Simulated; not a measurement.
Functionals compared on Cl on the 1x1 (101) (indexed on the two-atom tetragonal cell) surface of TiAl (cut with top plane Al + Ti), one in a 2x1 cell, started at the site 'bridge Ti-Ti (span 2.8 Å)', in the program (plane waves, PAW). The structure was relaxed with PBE; the other rows are single points on it, each with its references at the same level. Cutoff 420 eV (500 eV for r2SCAN).

Slab: 17 atoms, 7.1 Å thick at the start under the adsorbate (thin: gaps and levels are the slab's own); k 5x6x1, smearing 0.1 eV, dipole-corrected; 8 atoms held, the rest relaxed; symmetry of the start imposed; no spin, no spin-orbit, no U, no dispersion correction. At the end it is bonded to Al + 2 Ti. In PBE it is, or lies within 0.03 eV of, the lowest of the starts that converged. These notes are the PBE run's. Adsorption energies are against ½ Cl2(g). A negative adsorption energy means that the adsorbate is more stable on the surface than in its reference.

| functional | adsorption energy (eV) | work function of the top face (eV) | change of the work function (eV) | rough cost of the single point |
|---|---|---|---|---|
| PBE | -3.01 | 4.42 | 0.12 | – |
| RPBE | -2.79 | 4.31 | 0.12 | roughly 70 core-seconds |
| r2SCAN | -3.34 | 4.45 | 0.07 | very roughly 2.2 core-minutes |

The program is a quantum-chemistry and plane-wave code.
